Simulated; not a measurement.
Base system: HgSe in the zinc blende structure (space group F-43m, No. 216; a = 6.063 Å). Axes: x, y, z lie along the cube axes.

Structures relaxed with LDA (plane waves to 420 eV, PAW, spin-orbit coupling left out).

Base:

Simulated powder pattern, Mo Kα, λ = 0.71073 Å (kinematic, ideal powder, no thermal factors, no anomalous dispersion; the 8 strongest lines at most, above 2 %, up to 2θ = 40°):

```json
[
 {"2θ (°)": "11.65", "I/Imax (%)": "100", "hkl": "(111)"},
 {"2θ (°)": "13.46", "I/Imax (%)": "16", "hkl": "(200)"},
 {"2θ (°)": "19.09", "I/Imax (%)": "74", "hkl": "(220)"},
 {"2θ (°)": "22.42", "I/Imax (%)": "57", "hkl": "(311)"},
 {"2θ (°)": "27.12", "I/Imax (%)": "14", "hkl": "(400)"},
 {"2θ (°)": "29.60", "I/Imax (%)": "25", "hkl": "(331)"},
 {"2θ (°)": "33.37", "I/Imax (%)": "29", "hkl": "(422)"},
 {"2θ (°)": "35.46", "I/Imax (%)": "19", "hkl": "(511)"}
]
```

After one change:

Simulated powder pattern, Mo Kα, λ = 0.71073 Å (kinematic, ideal powder, no thermal factors, no anomalous dispersion; the 8 strongest lines at most, above 2 %, up to 2θ = 40°):

```json
[
 {"2θ (°)": "11.72", "I/Imax (%)": "100"},
 {"2θ (°)": "18.99", "I/Imax (%)": "50"},
 {"2θ (°)": "19.58", "I/Imax (%)": "23"},
 {"2θ (°)": "21.85", "I/Imax (%)": "21"},
 {"2θ (°)": "22.88", "I/Imax (%)": "36"},
 {"2θ (°)": "29.50", "I/Imax (%)": "17"},
 {"2θ (°)": "32.84", "I/Imax (%)": "10"},
 {"2θ (°)": "33.91", "I/Imax (%)": "19"}
]
```

Problem. Name the change that was made.
(A) biaxial strain +1.50 %, plane normal [001], relaxed out of plane
(B) biaxial strain −2.50 %, plane normal [001], relaxed out of plane
(C) biaxial strain +3.00 %, plane normal [001], relaxed out of plane
(D) biaxial strain −3.00 %, plane normal [001], relaxed out of plane

Solution. B, biaxial strain −2.50 %, plane normal [001], relaxed out of plane. Its volume per atom is 27.49 Å³ against 27.86 Å³, and its space group is I-4m2 (No. 119).

Whether these cells are dynamically stable was not tested. The final runs are not spin-polarised.

The program is an electronic-structure code.
